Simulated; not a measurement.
Electronic density of states of amorphous Si36N48, density 2.87 g/cm³, on a 2×2×2 Γ-centred mesh with a Gaussian width of 0.1 eV; energies count from the Fermi level, whose place inside the gap is arbitrary. Cell and mesh are small, so fine structure isn't converged. These are PBE, scalar-relativistic without spin-orbit coupling (plane waves to 420 eV, PAW) values and carry that method's errors. Sampling: a 2×2×2 Γ-centred mesh; Fermi-Dirac width 0.02 eV; no spin polarisation. At PBE the levels at both edges of the gap are localised (band-tail or defect states), and the nearest spread-out levels lie 2.9 eV apart at the zone centre.

Preparation: random packing, a CHGNet melt and quench, and a DFT relaxation. N atoms were pushed apart under 1.9 Å during the dynamics, to hinder bonds among them. The hot cell started wider than the set density and was brought back towards it in steps. It is the lowest in DFT energy of 2 quenches. It is a model cell: composition and starting density were chosen by hand, and all elements were melted together. No dispersion term was used. Its density started from a set value of 2.87 and ended at 2.87 g/cm³. The quench (nominally 600 K/ps over its main leg) was far faster than any real one, so the model tends to hold more defects than a real film. Values belong to this one cell and scatter from quench to quench. The volume was held where the preparation left it, at a PBE pressure of -1.4 GPa (tension). Stress components on the final sampling reach 3.6 GPa.

| E - EF (eV) | states/(eV atom) |
|---|---|
| -12.00 | 0.00 |
| -11.90 | 0.00 |
| -11.80 | 0.00 |
| -11.70 | 0.00 |
| -11.60 | 0.00 |
| -11.50 | 0.00 |
| -11.40 | 0.00 |
| -11.30 | 0.00 |
| -11.20 | 0.00 |
| -11.10 | 0.02 |
| -11.00 | 0.04 |
| -10.90 | 0.08 |
| -10.80 | 0.15 |
| -10.70 | 0.16 |
| -10.60 | 0.16 |
| -10.50 | 0.18 |
| -10.40 | 0.20 |
| -10.30 | 0.22 |
| -10.20 | 0.20 |
| -10.10 | 0.23 |
| -10.00 | 0.25 |
| -9.90 | 0.24 |
| -9.80 | 0.26 |
| -9.70 | 0.29 |
| -9.60 | 0.25 |
| -9.50 | 0.19 |
| -9.40 | 0.21 |
| -9.30 | 0.25 |
| -9.20 | 0.24 |
| -9.10 | 0.24 |
| -9.00 | 0.24 |
| -8.90 | 0.23 |
| -8.80 | 0.21 |
| -8.70 | 0.24 |
| -8.60 | 0.25 |
| -8.50 | 0.25 |
| -8.40 | 0.24 |
| -8.30 | 0.26 |
| -8.20 | 0.25 |
| -8.10 | 0.25 |
| -8.00 | 0.26 |
| -7.90 | 0.28 |
| -7.80 | 0.29 |
| -7.70 | 0.33 |
| -7.60 | 0.33 |
| -7.50 | 0.29 |
| -7.40 | 0.33 |
| -7.30 | 0.35 |
| -7.20 | 0.34 |
| -7.10 | 0.37 |
| -7.00 | 0.36 |
| -6.90 | 0.35 |
| -6.80 | 0.38 |
| -6.70 | 0.39 |
| -6.60 | 0.38 |
| -6.50 | 0.37 |
| -6.40 | 0.37 |
| -6.30 | 0.38 |
| -6.20 | 0.41 |
| -6.10 | 0.45 |
| -6.00 | 0.46 |
| -5.90 | 0.44 |
| -5.80 | 0.46 |
| -5.70 | 0.45 |
| -5.60 | 0.50 |
| -5.50 | 0.49 |
| -5.40 | 0.49 |
| -5.30 | 0.48 |
| -5.20 | 0.46 |
| -5.10 | 0.48 |
| -5.00 | 0.51 |
| -4.90 | 0.51 |
| -4.80 | 0.46 |
| -4.70 | 0.47 |
| -4.60 | 0.45 |
| -4.50 | 0.45 |
| -4.40 | 0.44 |
| -4.30 | 0.40 |
| -4.20 | 0.38 |
| -4.10 | 0.37 |
| -4.00 | 0.38 |
| -3.90 | 0.39 |
| -3.80 | 0.39 |
| -3.70 | 0.37 |
| -3.60 | 0.35 |
| -3.50 | 0.37 |
| -3.40 | 0.43 |
| -3.30 | 0.41 |
| -3.20 | 0.39 |
| -3.10 | 0.42 |
| -3.00 | 0.50 |
| -2.90 | 0.51 |
| -2.80 | 0.48 |
| -2.70 | 0.48 |
| -2.60 | 0.44 |
| -2.50 | 0.46 |
| -2.40 | 0.48 |
| -2.30 | 0.43 |
| -2.20 | 0.40 |
| -2.10 | 0.43 |
| -2.00 | 0.40 |
| -1.90 | 0.36 |
| -1.80 | 0.34 |
| -1.70 | 0.37 |
| -1.60 | 0.34 |
| -1.50 | 0.28 |
| -1.40 | 0.24 |
| -1.30 | 0.14 |
| -1.20 | 0.14 |
| -1.10 | 0.19 |
| -1.00 | 0.20 |
| -0.90 | 0.13 |
| -0.80 | 0.03 |
| -0.70 | 0.00 |
| -0.60 | 0.00 |
| -0.50 | 0.00 |
| -0.40 | 0.00 |
| -0.30 | 0.00 |
| -0.20 | 0.00 |
| -0.10 | 0.00 |
| 0.00 | 0.00 |
| 0.10 | 0.00 |
| 0.20 | 0.00 |
| 0.30 | 0.00 |
| 0.40 | 0.00 |
| 0.50 | 0.00 |
| 0.60 | 0.00 |
| 0.70 | 0.00 |
| 0.80 | 0.02 |
| 0.90 | 0.10 |
| 1.00 | 0.10 |
| 1.10 | 0.02 |
| 1.20 | 0.00 |
| 1.30 | 0.00 |
| 1.40 | 0.01 |
| 1.50 | 0.03 |
| 1.60 | 0.08 |
| 1.70 | 0.09 |
| 1.80 | 0.02 |
| 1.90 | 0.00 |
| 2.00 | 0.02 |
| 2.10 | 0.07 |
| 2.20 | 0.10 |
| 2.30 | 0.06 |
| 2.40 | 0.07 |
| 2.50 | 0.17 |
| 2.60 | 0.18 |
| 2.70 | 0.16 |
| 2.80 | 0.22 |
| 2.90 | 0.26 |
| 3.00 | 0.24 |
| 3.10 | 0.23 |
| 3.20 | 0.30 |
| 3.30 | 0.31 |
| 3.40 | 0.26 |
| 3.50 | 0.26 |
| 3.60 | 0.24 |
| 3.70 | 0.29 |
| 3.80 | 0.36 |
| 3.90 | 0.35 |
| 4.00 | 0.33 |
| 4.10 | 0.34 |
| 4.20 | 0.37 |
| 4.30 | 0.35 |
| 4.40 | 0.37 |
| 4.50 | 0.41 |

The gap between localised states on this mesh is 1.81 eV; the broadening fills part of it in the curve.
